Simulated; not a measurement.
The parent structure is CrCuO₂ (space group R-3m, No. 166; ferromagnetic).

```
CrCuO2
1.0
    1.50635     0.86969     5.70392
   -1.50635     0.86969     5.70392
    0.00000    -1.73938     5.70392
Cu Cr O
1 1 2
Cartesian
  0.00000   0.00000   0.00000
  0.00000   0.00000   8.55587
  0.00000   0.00000   1.85556
  0.00000   0.00000  15.25619
```

The other end (x = 1) is CuWO2 (space group R-3m, No. 166; a hypothetical phase, not in the database extracts checked): 11.10 Å³/atom, gap zero; this end may not be an ambient phase.

Computed with PBE/PAW, without spin-orbit coupling.

W replaces a fraction x of Cr; each row is one arrangement (x, atoms in the cell, starting space group or random), fully relaxed.

One change was made to it. Results:

```json
[
 {"quantity": "mixing energy (to 0.01 eV only: unlike meshes or grids) (against an end that may be hypothetical)", "base": "–", "after": "+0.05 eV/atom"},
 {"quantity": "band gap", "base": "1.08 eV", "after": "zero"},
 {"quantity": "largest site moment", "base": "2.42 μB", "after": "1.95 μB"},
 {"quantity": "deviation of the volume from the linear (Vegard-type) interpolation", "base": "–", "after": "-3.2 %"},
 {"quantity": "magnetic state", "base": "ferromagnetic", "after": "ferromagnetic"}
]
```

Which change produced these results?
(A) x(W) = 0.667, 12 atoms, C2/m (arrangement A)
(B) x(W) = 0.667, 12 atoms, C2/m (arrangement B)
(C) x(W) = 0.333, 12 atoms, C2/m (arrangement B)

C, x(W) = 0.333, 12 atoms, C2/m (arrangement B). For comparison, the largest site moment in the other runs: x(W) = 0.667, 12 atoms, C2/m (arrangement B) gives 1.53 μB; x(W) = 0.667, 12 atoms, C2/m (arrangement A) gives 2.37 μB.

These are small ordered cells, not random alloys; other orderings at the same x differ. No phonon test of stability was made. No Hubbard U is applied and the magnetic state is the run's own (Cr2Cu3WO6 ferromagnetic; CrCuO2 ferromagnetic; CuWO2 not spin-polarised; CrCu3W2O6 ferromagnetic); small cells can't hold the antiferromagnetic order that many such compounds have, so gaps and moments can be off. Spin-polarised in the final run: Cr2Cu3WO6, base and CrCu3W2O6; the other runs are not. An odd electron count without spin: CuWO2. CuWO2 stretched markedly along c and shrank in the plane on relaxing, but kept the parent's R-3m symmetry, with twofold Cu and sixfold W. In at least one of the two arrangements at x(W) = 0.667 the cell changed shape so far that it is another structure.
